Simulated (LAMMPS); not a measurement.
LAMMPS 22 Jul 2025, classical MD, Tersoff (SiO.tersoff): SiO2, 5184 atoms.

- task = MD, nve
- potential = Tersoff, SiO.tersoff
- copies of the repeat unit = 6×6×6
- shape (slab and sphere leave vacuum in the box) = bulk
- steps = 2000
- timestep = 1 fs
- thermo = 50
- newton = on (default)
- atom_modify sort (bins of 2 Å where set) = 1000 (default)
- comm_style = brick (default)
- box = 43.8 × 43.8 × 43.8 Å
- start = generated ideal β-cristobalite lattice, warmed in an untimed run

All runs start from one configuration, warmed at this fixed volume for 1000 steps under a thermostat at 600 K. The run at a skin of 2 Å has a mean temperature of 612 K and a mean pressure of -0.2 GPa.

Each setting ran once; only counts and results are compared.

With neigh_modify every 1 delay 0 check yes, skins of 0.1, 0.3, 0.5, 1, 1.5, 2, 3 Å were run. Further schedules:
- skin 1 Å, every 1 delay 10 check yes
- skin 2 Å, every 100 delay 0 check no
- skin 0.3 Å, every 10 delay 0 check yes
- skin 0.3 Å, every 20 delay 0 check no
- skin 2 Å, every 10 delay 0 check yes
- skin 1 Å, every 20 delay 0 check no
- skin 2 Å, every 20 delay 0 check no

A schedule rebuilds too seldom if it shows a dangerous build, rebuilds less often than the check at every step does at that skin, or fails.

### Question
Which schedules can miss pairs here, and how do rebuilds depend on the skin?

### Answer
With the check at every step the rebuilds are 814 at 0.1 Å, 302 at 0.3 Å, 181 at 0.5 Å, 84 at 1 Å, 50 at 1.5 Å, 29 at 2 Å, 7 at 3 Å. Too seldom: skin 2 Å, every 100 delay 0 check no; skin 0.3 Å, every 10 delay 0 check yes; skin 0.3 Å, every 20 delay 0 check no; skin 2 Å, every 10 delay 0 check yes.

```
setting                                 rebuilds  dangerous builds  list entries an atom  change of the total energy (meV/atom)
--------------------------------------  --------  ----------------  --------------------  -------------------------------------
skin 0.1 Å, every 1 delay 0 check yes        814                 —                  6.59                                −0.0020
skin 0.3 Å, every 1 delay 0 check yes        302                 —                  6.84                                −0.0020
skin 0.5 Å, every 1 delay 0 check yes        181                 —                  7.96                                −0.0020
skin 1 Å, every 1 delay 0 check yes           84                 —                  10.4                                −0.0020
skin 1.5 Å, every 1 delay 0 check yes         50                 —                  18.0                                −0.0020
skin 2 Å, every 1 delay 0 check yes           29                 —                  23.2                                −0.0020
skin 3 Å, every 1 delay 0 check yes            7                 —                  53.4                                −0.0020
skin 1 Å, every 1 delay 10 check yes          84                 0                  10.4                                −0.0020
skin 2 Å, every 100 delay 0 check no          20       not counted                  23.2                                −0.0020
skin 0.3 Å, every 10 delay 0 check yes       200               200                  6.84                                −0.0020
skin 0.3 Å, every 20 delay 0 check no        100       not counted                  6.84                                −0.0020
skin 2 Å, every 10 delay 0 check yes          25                 0                  23.1                                −0.0020
skin 1 Å, every 20 delay 0 check no          100       not counted                  10.5                                −0.0020
skin 2 Å, every 20 delay 0 check no          100       not counted                  23.2                                −0.0020
```

Where the energy changes as in the checked runs, the late rebuilds cost nothing that shows in this run. List entries are as LAMMPS prints them (Ave neighs/atom).
